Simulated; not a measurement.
Subject: the energy change from cell B to cell A (F taken out, O put in, in a slab cell with nine atoms a plane). Reaction: cell B + OH (gas) → cell A + HF (gas). The sign is products less reactants.

Cell A: a slab of composition C36H10OSi36 built on SiC (3C, zinc blende, F-43m) (111), with 45 atoms on that crystal's sites and the top three planes of Si and C (27 atoms) stacked as its twin, 83 atoms, hexagonal cell of 9.23 Å (73.7 Å²), symmetry P1 within 0.02 Å, 11.4 Å thick under 16 Å of vacuum, in-plane vectors held at the crystal's; planes from bottom to top: H9 | C9 | Si9 | C9 | Si9 | C9 | Si9 | Si9C9 | O | H, its two faces unlike (dipole correction applied); foreign atoms: nine times H bound to 1 C at 1.10 Å; OH bound through O to 1 Si at 1.66 Å; spin state with PBE: moments up on 3 and down on 1 atoms, net moment 2.0 μB a cell, k-point mesh 3×3×1.
```xyz
83
Lattice="9.2251 0.0000 0.0000 4.6126 7.9892 0.0000 0.0000 0.0000 27.3634" Properties=species:S:1:pos:R:3 pbc="T T T"
C      0.0068    -0.0003     9.1177
Si     1.5439     0.8880     9.7156
C      1.5437     2.6635     9.1184
Si     3.0806     3.5505     9.7174
C      3.0809     5.3267     9.1229
Si     4.6203     6.2142     9.7171
C      3.0809    -0.0024     9.1213
Si     4.6182     0.8855     9.7169
C      4.6193     2.6626     9.1226
Si     6.1582     3.5507     9.7175
C      6.1576     5.3258     9.1212
Si     7.6934     6.2128     9.7241
C      6.1563    -0.0010     9.1198
Si     7.6944     0.8873     9.7156
C      7.6950     2.6632     9.1193
Si     9.2319     3.5507     9.7187
C      9.2308     5.3265     9.1243
Si    10.7680     6.2142     9.7216
C      1.5442     0.8896    11.5989
Si     3.0822     1.7740    12.2370
C      3.0805     3.5506    11.6017
Si     4.6195     4.4377    12.2299
C      4.6212     6.2140    11.6009
Si     6.1547     7.1077    12.2394
C      4.6171     0.8848    11.6002
Si     6.1540     1.7720    12.2322
C      6.1588     3.5499    11.6025
Si     7.6973     4.4349    12.2391
C      7.6923     6.2122    11.6108
Si     9.2292     7.1017    12.2424
C      7.6943     0.8874    11.5988
Si     9.2318     1.7741    12.2392
C      9.2329     3.5505    11.6035
Si    10.7688     4.4393    12.2387
C     10.7676     6.2147    11.6065
Si    12.3092     7.1015    12.2365
C      3.0824     1.7750    14.1264
Si     1.5352     0.8885    14.7654
C      4.6254     4.4404    14.1191
Si     3.0887     3.5580    14.7269
C      6.1580     7.1088    14.1290
Si     4.6146     6.2263    14.7523
C      6.1539     1.7650    14.1171
Si     4.6181     0.8849    14.7588
C      7.6971     4.4316    14.1373
Si     6.1581     3.5314    14.7275
C      9.2282     7.1017    14.1350
Si     7.6966     6.2110    14.7593
C      9.2302     1.7786    14.1248
Si     7.7002     0.8816    14.7573
C     10.7710     4.4417    14.1305
Si     9.2374     3.5538    14.7692
C     12.3063     7.1003    14.1185
Si    10.7691     6.2177    14.7683
C      1.5292     0.8731    16.6984
Si    -0.0417     0.0060    17.5322
C      3.0967     3.5663    16.6602
Si     1.5416     2.6541    16.9067
C      4.6080     6.2289    16.6664
Si     3.0554     5.3673    17.2541
C      4.6181     0.8956    16.6555
Si     3.0836    -0.0075    17.2615
C      6.1490     3.5255    16.6613
Si     4.6033     2.6500    17.2864
C      7.6982     6.1999    16.6723
Si     6.1419     5.3310    16.8897
C      7.7038     0.8802    16.6128
Si     6.1823     0.0005    17.2467
C      9.2345     3.5734    16.7010
Si     7.7077     2.6218    17.2492
C     10.7555     6.2232    16.6278
Si     9.2578     5.3691    17.5306
H      0.0072    -0.0014     8.0129
H      1.5421     2.6658     8.0135
H      3.0783     5.3287     8.0180
H      3.0807    -0.0094     8.0164
H      4.6201     2.6632     8.0176
H      6.1624     5.3276     8.0164
H      6.1556    -0.0047     8.0149
H      7.6963     2.6654     8.0144
H      9.2283     5.3293     8.0194
O      4.4718     2.7348    18.9373
H      5.1150     2.2248    19.4564
```

Cell B: a slab of composition C36H10FSi36 built on SiC (3C, zinc blende, F-43m) (111), with 45 atoms on that crystal's sites and the top three planes of Si and C (27 atoms) stacked as its twin, 83 atoms, hexagonal cell of 9.23 Å (73.7 Å²), symmetry P3m1 within 0.02 Å, 12.6 Å thick under 16 Å of vacuum, in-plane vectors held at the crystal's; planes from bottom to top: H9 | C9 | Si9 | C9 | Si9 | C9 | Si9 | C9 | Si9 | H | F, its two faces unlike (dipole correction applied); foreign atoms: nine times H bound to 1 C at 1.10 Å; HF with no bond to the solid, its nearest contact H···Si 2.39 Å; spin state with PBE: parallel moments, net moment 9.0 μB a cell, k-point mesh 3×3×1.
```
CELL_PARAMETERS angstrom
      9.22515     0.00000     0.00000
      4.61257     7.98921     0.00000
      0.00000     0.00000    28.20402
ATOMIC_POSITIONS crystal
  C  0.00000 0.00000 0.32304
  Si 0.11110 0.11110 0.34423
  C  0.99999 0.33334 0.32305
  Si 0.11110 0.44445 0.34423
  C  0.99999 0.66667 0.32305
  Si 0.11110 0.77779 0.34423
  C  0.33334 0.99999 0.32305
  Si 0.44445 0.11110 0.34423
  C  0.33333 0.33333 0.32305
  Si 0.44445 0.44445 0.34423
  C  0.33334 0.66667 0.32305
  Si 0.44445 0.77778 0.34424
  C  0.66667 0.99999 0.32305
  Si 0.77779 0.11110 0.34423
  C  0.66667 0.33334 0.32305
  Si 0.77778 0.44445 0.34424
  C  0.66667 0.66667 0.32306
  Si 0.77778 0.77778 0.34424
  C  0.11110 0.11110 0.41103
  Si 0.22220 0.22220 0.43353
  C  0.11110 0.44445 0.41104
  Si 0.22220 0.55560 0.43353
  C  0.11110 0.77780 0.41103
  Si 0.22221 0.88889 0.43357
  C  0.44445 0.11110 0.41104
  Si 0.55560 0.22220 0.43353
  C  0.44445 0.44445 0.41104
  Si 0.55556 0.55556 0.43356
  C  0.44445 0.77777 0.41106
  Si 0.55556 0.88888 0.43356
  C  0.77780 0.11110 0.41103
  Si 0.88889 0.22221 0.43357
  C  0.77777 0.44445 0.41106
  Si 0.88888 0.55556 0.43356
  C  0.77777 0.77777 0.41106
  Si 0.88889 0.88889 0.43357
  C  0.22221 0.22221 0.50051
  Si 0.11107 0.11107 0.52273
  C  0.22221 0.55559 0.50051
  Si 0.11097 0.44452 0.52257
  C  0.22223 0.88889 0.50053
  Si 0.11107 0.77785 0.52273
  C  0.55559 0.22221 0.50051
  Si 0.44452 0.11097 0.52257
  C  0.55559 0.55559 0.50055
  Si 0.44452 0.44452 0.52257
  C  0.55559 0.88882 0.50055
  Si 0.44437 0.77782 0.52276
  C  0.88889 0.22223 0.50053
  Si 0.77785 0.11107 0.52273
  C  0.88882 0.55559 0.50055
  Si 0.77782 0.44437 0.52276
  C  0.88889 0.88889 0.50053
  Si 0.77782 0.77782 0.52276
  C  0.11109 0.11109 0.58982
  Si 0.00000 0.00000 0.61192
  C  0.11091 0.44454 0.58981
  Si 0.99988 0.33313 0.61193
  C  0.11109 0.77781 0.58982
  Si 0.99988 0.66699 0.61193
  C  0.44454 0.11091 0.58981
  Si 0.33313 0.99988 0.61193
  C  0.44454 0.44454 0.58981
  Si 0.33333 0.33333 0.61063
  C  0.44449 0.77776 0.58986
  Si 0.33313 0.66699 0.61193
  C  0.77781 0.11109 0.58982
  Si 0.66699 0.99988 0.61193
  C  0.77776 0.44449 0.58986
  Si 0.66699 0.33313 0.61193
  C  0.77776 0.77776 0.58986
  Si 0.66667 0.66667 0.61197
  H  0.00000 0.00000 0.28386
  H  0.99995 0.33336 0.28388
  H  0.99995 0.66669 0.28388
  H  0.33336 0.99995 0.28388
  H  0.33333 0.33333 0.28388
  H  0.33336 0.66669 0.28388
  H  0.66669 0.99995 0.28388
  H  0.66669 0.33336 0.28388
  H  0.66667 0.66667 0.28388
  F  0.33333 0.33333 0.72925
  H  0.33333 0.33333 0.69554
```

Reference: an isolated HF molecule (singlet) in a box of 11 × 11 × 13 Å.

Reference: an isolated OH molecule (doublet) in a box of 11 × 11 × 13 Å.

All numbers come from an electronic-structure code, plane waves with PAW, the program's default PAW set, cutoff 420 eV, 500 eV for r2SCAN. The structures are at rest with PBE+D3(BJ), within the held lattices; other levels are single points on them. HSE06 runs on coarser k-point meshes, mended by the PBE difference between the two meshes. Neutral cells; Fermi-Dirac smearing of at most 0.05 eV in the solids, energies taken to zero width. The lattices are those relaxed with PBE+D3(BJ) or held as stated, so at other levels the solids can be strained, which adds to the spread. Larger cells are relaxed from a start prepared with the learned potential CHGNet, on a coarser mesh till forces fall under 0.03 eV/Å, which some starts already meet. A dispersion term (D3(BJ), or D4 for r2SCAN) was computed beside these levels and is taken off wherever the name lacks it. The PAW files were made for PBE and serve at the other functionals too. Space groups of crystals are read within 0.01 Å. No zero-point or thermal terms. No structure search was made; lower ones may exist. No search over spin orders was made beyond those shown. No correction for cell size. Cell B has symmetry P3m1 within 0.02 Å and got no random move, so less symmetric positions, which may lie lower, weren't tried. Its HF isn't bound to the solid, so the reaction in effect binds OH to a bare Si face. The value also holds a change of that face: nearly flat with parallel moments in cell B, buckled with fewer and mixed moments in cell A.

### Question
Predict the value from r2SCAN.

### Answer
-4.25 eV, for cell B + OH (gas) → cell A + HF (gas).

### Question
List the value at the remaining levels and say how far they part.

### Answer
```json
[
 {"Functional": "PBE", "value (eV)": "-4.85", "less r2SCAN": "-0.60"},
 {"Functional": "PBE+D3(BJ)", "value (eV)": "-4.95", "less r2SCAN": "-0.70"},
 {"Functional": "HSE06", "value (eV)": "-4.38", "less r2SCAN": "-0.13"}
]
```

The levels shown span 0.70 eV, from PBE+D3(BJ) (-4.95) to r2SCAN (-4.25).
